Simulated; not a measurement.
Reference: Mg$_{2}$Ge (Fm-3m), r2SCAN with spin-orbit coupling, rigid bands (plane waves, PAW); axes and stresses refer to this cell.

```yaml
crystal:
  lattice:
    - [0.00000, 3.18342, 3.18342]
    - [3.18342, 0.00000, 3.18342]
    - [3.18342, 3.18342, 0.00000]
  atoms:
    - { symbol: Mg, position: [0.75000, 0.75000, 0.75000] }
    - { symbol: Mg, position: [0.25000, 0.25000, 0.25000] }
    - { symbol: Ge, position: [0.00000, 0.00000, 0.00000] }
```

- hole conductivity mass = 0.45 mₑ
- electron conductivity mass = 0.27 mₑ
- Seebeck coefficient, n-type 1e19 cm⁻³ = -230 μV/K

### Question
Change: biaxial stress xx = yy = -1 GPa (compression positive). What happens to hole conductivity mass, electron conductivity mass, Seebeck coefficient, n-type 1e19 cm⁻³?

### Answer
hole conductivity mass moves little, to 0.44 mₑ; electron conductivity mass moves little, to 0.27 mₑ; Seebeck coefficient, n-type 1e19 cm⁻³ decreases in size to -220 μV/K.

### Question
Change: biaxial stress xx = yy = 1 GPa (compression positive). What happens to hole conductivity mass, electron conductivity mass, Seebeck coefficient, n-type 1e19 cm⁻³?

### Answer
hole conductivity mass moves little, to 0.45 mₑ; electron conductivity mass moves little, to 0.27 mₑ; Seebeck coefficient, n-type 1e19 cm⁻³ falls in size to -221 μV/K.

### Question
Change: uniaxial stress along [110] of -1 GPa (compression positive). What happens to hole conductivity mass, electron conductivity mass, Seebeck coefficient, n-type 1e19 cm⁻³?

### Answer
hole conductivity mass moves little, to 0.44 mₑ; electron conductivity mass moves little, to 0.27 mₑ; Seebeck coefficient, n-type 1e19 cm⁻³ moves little, to -227 μV/K.

### Question
Change: uniaxial stress zz = -1 GPa (compression positive). What happens to hole conductivity mass, electron conductivity mass, Seebeck coefficient, n-type 1e19 cm⁻³?

### Answer
hole conductivity mass moves little, to 0.45 mₑ; electron conductivity mass moves little, to 0.27 mₑ; Seebeck coefficient, n-type 1e19 cm⁻³ shrinks in size to -222 μV/K.

### Question
Change: uniaxial stress zz = 1 GPa (compression positive). What happens to hole conductivity mass, electron conductivity mass, Seebeck coefficient, n-type 1e19 cm⁻³?

### Answer
hole conductivity mass moves little, to 0.45 mₑ; electron conductivity mass moves little, to 0.27 mₑ; Seebeck coefficient, n-type 1e19 cm⁻³ falls in size to -219 μV/K.

Masses are for dilute carriers at 300 K, harmonic means over directions unless an axis is named. Seebeck coefficients are averages over directions, which differ under these loads, for the stated density at 300 K, with one relaxation time for all states and whether or not that doping can be reached. Stresses and pressures are the targets of the relaxation.  The structure type is held under load, also where the real crystal would transform.
